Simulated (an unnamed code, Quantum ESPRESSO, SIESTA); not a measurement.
## Code comparison for PbF4 (I4/mmm, 5 atoms in the cell)

Self-consistent single point.

```xyz
5
Lattice="-2.1751 2.1751 3.9849 2.1751 -2.1751 3.9849 2.1751 2.1751 -3.9849" Properties=species:S:1:pos:R:3 pbc="T T T"
Pb     0.0000     0.0000     0.0000
F      0.0000     0.0000     5.9627
F      0.0000     0.0000     2.0072
F      0.0000     2.1751     0.0000
F      2.1751     0.0000     0.0000
```

Shared settings, as the unnamed code writes them: kpoints.mp_grid.grid = 6 6 6; magnetization.spin_orbit = true; scf.occupations.method = fixed. Potentials and cutoffs stand in the table.

```tsv
code	model	pressure (GPa)	largest force (eV/Å)	gap on the mesh (eV)	cutoff
Quantum ESPRESSO	PBEsol, spin-orbit coupling, PseudoDojo fully relativistic norm-conserving (PBESOL) pseudopotentials	-2.27	0.521	1.696	85 Ry
SIESTA	GGA PBEsol with spin-orbit coupling, numerical atomic orbitals DZP, PseudoDojo PBEsol fully relativistic norm-conserving potentials (rewritten from UPF to PSML)	–	0.141	1.539	grid 350 Ry
unnamed code	PBEsol with spin-orbit coupling, PAW files made with PBE	-3.47	0.683	1.777	default
```

A dash marks a value that a program does not give, or that is left out as unsure.

Gaps are read on the mesh.

The spread over the programs that give each value: pressure within 1.20 GPa; largest force within 0.542 eV/Å; gap on the mesh within 0.238 eV.

SIESTA uses small atom-centred bases, whose incompleteness enters pressures, forces and empty levels differently from a plane-wave cutoff. The unnamed code's pressure is given at a fixed set of plane waves, as the other plane-wave codes print theirs; with its correction for the finite basis it is -3.03 GPa (the shift of 0.44 GPa shows how far the cutoff is from converged). In the gap, SIESTA (by 0.198) lies more than 0.12 eV from the median of the plane-wave programs.

The starting cell comes from a database of computed structures (which also holds hypothetical and non-ambient phases and stackings), without a prior relaxation at this level. Its lattice was rescaled by a random factor within 2.5 % of one.

Left out of this page: Elk (with a known weakness of the program).

Keys are those of the unnamed code.
